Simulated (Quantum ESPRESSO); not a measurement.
Dielectric-response calculation of BN (P6_3mc, 4 atoms in the cell) at several settings

```
CELL_PARAMETERS angstrom
      2.55394     0.00000     0.00000
     -1.27697     2.21178     0.00000
      0.00000     0.00000     4.22685
ATOMIC_POSITIONS crystal
  B  0.66667 0.33333 0.99972
  B  0.33333 0.66667 0.49972
  N  0.66667 0.33333 0.62528
  N  0.33333 0.66667 0.12528
```

Base: PBEsol, PseudoDojo standard norm-conserving (PBESOL) pseudopotentials in Quantum ESPRESSO 7.5. Its settings: ecutwfc = 85 Ry; occupations = smearing; smearing = gaussian; degauss = 0.0036749 Ry; potentials = {B: B.upf, N: N.upf}; K_POINTS = automatic 8 8 4 0 0 0; conv_thr = 1e-09 Ry; mixing_beta = 0.4. Starting volume 5.97 Å³ per atom.

Each line gives the change from the base single point and the result:

- occupations: smearing → fixed; smearing: gaussian → default; degauss: 0.0036749 Ry → default; K_POINTS: automatic 8 8 4 0 0 0 → automatic 12 12 6 0 0 0; nbnd: default → 14; ph.x.tr2_ph: default → 1e-14; ph.x.trans: default → false; ph.x.epsil: default → true; ph.x.zeu: default → true: pressure -5.32 GPa; largest force (vector length) 0.010 eV/Å; ε∞ at this k-point mesh, which may be far from converged in small-gap cells (xx, yy, zz) 4.54, 4.54, 4.70; Born charges at this mesh (mean of the diagonal, e) B 1.87, B 1.87, N -1.87, N -1.87.
- occupations: smearing → fixed; smearing: gaussian → default; degauss: 0.0036749 Ry → default; nbnd: default → 14; ph.x.tr2_ph: default → 1e-14; ph.x.trans: default → false; ph.x.epsil: default → true; ph.x.zeu: default → true: pressure -5.32 GPa; largest force (vector length) 0.011 eV/Å; ε∞ at this k-point mesh, which may be far from converged in small-gap cells (xx, yy, zz) 4.55, 4.55, 4.70; Born charges at this mesh (mean of the diagonal, e) B 1.87, B 1.87, N -1.87, N -1.87.
- occupations: smearing → fixed; smearing: gaussian → default; degauss: 0.0036749 Ry → default; K_POINTS: automatic 8 8 4 0 0 0 → automatic 7 7 4 0 0 0; nbnd: default → 14; ph.x.tr2_ph: default → 1e-14; ph.x.trans: default → false; ph.x.epsil: default → true; ph.x.zeu: default → true: pressure -5.32 GPa; largest force (vector length) 0.011 eV/Å; ε∞ at this k-point mesh, which may be far from converged in small-gap cells (xx, yy, zz) 4.57, 4.57, 4.70; Born charges at this mesh (mean of the diagonal, e) B 1.88, B 1.88, N -1.88, N -1.88.

The starting cell comes from a database of computed structures (which also holds hypothetical and non-ambient phases and stackings), without a prior relaxation at this level. In the base run, with a pressure of about -5 GPa the cell is away from its equilibrium volume at this level. A gap is left out here, as mesh or smearing make it unsure.

The dielectric constants and Born charges belong to this unrelaxed cell; no phonon frequencies were computed.
